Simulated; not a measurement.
Spinel ZnAl2O4 was calculated with r²SCAN (PAW).

Numerical settings: plane-wave cutoff 500 eV, 8×8×8 k mesh, gaussian smearing 0.02 eV, scalar-relativistic PAW data made under PBE.

Cell (relaxed at this level):

```
CELL_PARAMETERS angstrom
      0.00000     4.03950     4.03950
      4.03950     0.00000     4.03950
      4.03950     4.03950     0.00000
ATOMIC_POSITIONS crystal
  Al 0.62500 0.12500 0.62500
  Al 0.12500 0.62500 0.62500
  Al 0.62500 0.62500 0.12500
  Al 0.62500 0.62500 0.62500
  Zn 0.00000 0.00000 0.00000
  Zn 0.25000 0.25000 0.25000
  O  0.38915 0.83256 0.38915
  O  0.41744 0.86085 0.86085
  O  0.38915 0.38915 0.83256
  O  0.86085 0.41744 0.86085
  O  0.38915 0.38915 0.38915
  O  0.86085 0.86085 0.86085
  O  0.83256 0.38915 0.38915
  O  0.86085 0.86085 0.41744
```

Problem. Give the computed band gap.

Solution. 
* **band gap**: 4.77 eV (on the SCF k mesh)
